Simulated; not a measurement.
What Li → Ba does to LiOsO₃

The reference is LiOsO3 (space group R3c, No. 161; a = 5.030 Å, c = 13.219 Å (hexagonal axes)).

It is then changed as follows: full substitution Li → Ba; the structure is relaxed again.

The values are results of PBEsol (PAW; 420 eV plane waves; scalar-relativistic without spin-orbit coupling), not measurements. Settings: 12×12×12 k-points, 0.05 eV Fermi–Dirac smearing, for the changed cell.

```json
[
 {"quantity": "volume per atom", "base": "9.65 Å³", "changed": "12.66 Å³", "shift": "+3.01 Å³"},
 {"quantity": "density", "base": "8.43 g/cm³", "changed": "9.85 g/cm³", "shift": "+1.42 g/cm³"},
 {"quantity": "shortest interatomic distance", "base": "3.639 bohr", "changed": "3.766 bohr", "shift": "+0.127 bohr"},
 {"quantity": "band gap", "base": "zero", "changed": "zero", "shift": "–"}
]
```

Final structure:

```
BaOsO3
1.0
    3.98565     0.00000     0.00000
    0.00000     3.98565     0.00000
    0.00000     0.00000     3.98565
Ba Os O
1 1 3
Direct
  0.00000   0.00000   0.00000
  0.50000   0.50000   0.50000
  0.50000   0.00000   0.50000
  0.50000   0.50000   0.00000
  0.00000   0.50000   0.50000
```

Swap products start from the parent's structure and symmetry; they can be hypothetical, and stability was not tested. Starting moments died away in a run here; a magnetic solution may still exist. No Hubbard U is applied, and the spin state is the run's own (BaOsO3 without spin polarisation; LiOsO3 without spin polarisation); such oxides and halides can in reality be antiferromagnetic insulators.
